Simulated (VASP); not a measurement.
## NaCl: stress against strain

NaCl (rock salt, Fm-3m, 22.893 Å³/atom and stress up to 0.13 GPa in the relaxed cell, cube axes along x, y and z) under an equal strain ε along x and y, with z held. PBE in VASP (plane waves, PAW), 480 eV, 10×10×10 Γ-centred mesh, Gaussian smearing 0.05 eV; ions are relaxed, or left where forces stay under 0.02 eV/Å, within the symmetry of each cell. Stress is positive for a compressed cell.

Here s stands for strain and y for stress xx.

```csv
strain (%),stress xx (GPa)
-3.00,?
-1.50,1.16
-1.00,0.79
-0.50,0.45
0.00,0.13
0.50,-0.17
1.00,-0.45
1.50,-0.71
```

Question: Fit y against s with a straight line, and predict the withheld value at s = -3.00.

Answer: Means: s 0, y 0.171. About the means, the sum of products is -4.3550 and the sum of squares of s is 7.0000; the slope is their ratio. Least squares gives y = 0.171 - 0.6221·s. Residuals (row less fit): 0.056, -0.003, -0.032, -0.041, -0.030, 0.001, 0.052; standard error 0.043 (degrees of freedom: 5). The slope gives the elastic constants C11 + C12 = 62 ± 2 GPa (± standard error of the fit, which holds the terms cut off). At the withheld row, y = 0.171 - 0.6221 × (-3.0) = 2.037 GPa. The calculation gives 2.43 GPa, 0.393 GPa above the prediction (12.5 % of the range of y in the table). The row lies outside the fitted rows, so this is an extrapolation. From the scatter of the fitted rows alone, a prediction at this place has a standard error of 0.068 GPa, so the miss is 5.8 times that.

A polynomial of degree 2 through the 12 other runs of the series gives 2.40 there, so most of the miss is curvature that the fit leaves out. Rows are the converged runs of the series near zero and its far end, less any whose ions stayed unrelaxed beside relaxed ones; series whose fitted rows scatter by over a few per cent of the range, as at a crossing or softening among them, aren't shown in this form. Most that stay on the fit to the last digits aren't either.
